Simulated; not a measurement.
Phonon-limited resistivity of RhGe (P2_13) against temperature in μΩ·cm, PBEsol, DFPT electron-phonon coupling, linearised Boltzmann equation, harmonic crystal at a fixed cell.

```json
[
 {"T": "50 K", "ρ": "4.7"},
 {"T": "77 K", "ρ": "11.8"},
 {"T": "100 K", "ρ": "18.4"},
 {"T": "150 K", "ρ": "[?]"},
 {"T": "200 K", "ρ": "[?]"},
 {"T": "250 K", "ρ": "54"},
 {"T": "273 K", "ρ": "59"},
 {"T": "300 K", "ρ": "64"},
 {"T": "350 K", "ρ": "73"},
 {"T": "400 K", "ρ": "82"},
 {"T": "500 K", "ρ": "98"}
]
```

Q: Complete the blanks.

A: 
- 150 K, ρ: 32
- 200 K, ρ: 43

A metal at this level (no band gap). Only scattering by harmonic phonons is included (no impurities, grain boundaries, electron-electron scattering or thermal expansion). Spin-orbit coupling is left out. Values near or above 100 μΩ·cm, or paths under about 2 nm, lie near resistivity saturation, where the Boltzmann equation overshoots. Few carriers conduct, so the values hang on small band overlaps. Halving the electron mesh (20x20x20) moves the resistivity by up to 14 %. Smearing 0.20 eV; phonons on a 3x3x3 q mesh, which this run doesn't test and which matters most at low temperature.

Computed structure with no diffraction record at hand here (it may be known, metastable or hypothetical): RhGe (P2_13).
